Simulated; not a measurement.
Consider a (111) superlattice of 4 double layers of GaP and 5 of InP (both in the zinc blende type), in-plane lattice that of InP; the cell holds Ga4P9In5. Offsets are the edge of InP less that of GaP. Slopes are for an electron's energy, along the normal in the sense that leads from a Ga or In atom to the P atom bonded to it parallel to the normal.

Levels used, each named beside its values: PBE (plane waves to 420 eV, PAW); r2SCAN (plane waves to 500 eV, PAW); HSE06 (plane waves to 420 eV, PAW). Geometries and values that name no level are of the first. Scalar-relativistic, without spin–orbit coupling; PBE gaps are too small against experiment. Its k-point mesh 9×9×1, Fermi–Dirac width 0.01 eV. HSE06 ran on meshes of its own (6×6×2); its edges and gaps are taken over the mesh and over extra points off it, mostly where PBE has its edges.

Q: Predict its period, gap and band alignment.

A: 
* **period**: 29.55 Å
* **in-plane lattice vector**: 4.214 Å
* **strain of bulk GaP held on this lattice, in plane and along the normal**: +8.24 %, then -2.85 %
* **PBE gap of the superlattice over the mesh and listed points off it**: 0.27 eV
* **slope of the mean potential energy in GaP**: -2.4 MV/cm × e
* **slope of the mean potential energy in InP**: +1.8 MV/cm × e
* **r2SCAN gap of the superlattice over the mesh and listed points off it**: 0.50 eV
* **valence offset, InP less GaP (PBE)**: +0.06 eV
* **conduction offset, InP less GaP (PBE)**: +0.28 eV
* **valence offset, InP less GaP (HSE06 edges on the PBE line-up)**: +0.04 eV
* **conduction offset, InP less GaP (HSE06 edges on the PBE line-up)**: +0.35 eV
